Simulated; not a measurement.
We consider cubic perovskite CsPbF3, described by r²SCAN (PAW).

Numerical settings: plane-wave cutoff 560 eV, 8×8×8 k mesh, Fermi–Dirac smearing 0.01 eV, scalar-relativistic PAW data made under PBE.

Pressure at four volumes; x = ln(V/22.575 Å³). One pressure is withheld.

| V (Å³/atom) | x | P (GPa) |
|---|---|---|
| 21.221 | -0.0619 | ? |
| 21.672 | -0.0408 | 2.06 |
| 22.575 | 0.0000 | 0.00 |
| 23.930 | 0.0583 | -2.32 |

Question: Pass a parabola P(x) through the three rows shown, estimate the bulk modulus and its pressure derivative near zero pressure, and predict the withheld pressure.

Answer: Slopes between the rows: (0.00 − (2.06))/(0.0000 − (-0.0408)) = -50.49 and (-2.32 − (0.00))/(0.0583 − (0.0000)) = -39.79 GPa. Their difference over the span 0.0991 is c = 10.70/0.0991 = 108.0 GPa, so P(x) = 2.06 + (-50.49)(x − (-0.0408)) + 108.0 (x − (-0.0408))(x − (0.0000)). At the middle row B = −dP/dx = −[-50.49 + 108.0 × 0.0408] = 46.1 GPa, and B′ = dB/dP = 2c/B = 4.7. At x = -0.0619 the parabola gives 3.27 GPa; the run gives 3.29 GPa. The Birch–Murnaghan fit to the energies at all volumes has B0 = 45.8 GPa and B′ = 4.8.

Note: the relaxation could not lower the start's symmetry, so the cell can be a saddle point above a distorted one.

Spin–orbit coupling is not included; it can shift volumes and moduli of such heavy elements.

The program is a first-principles code.
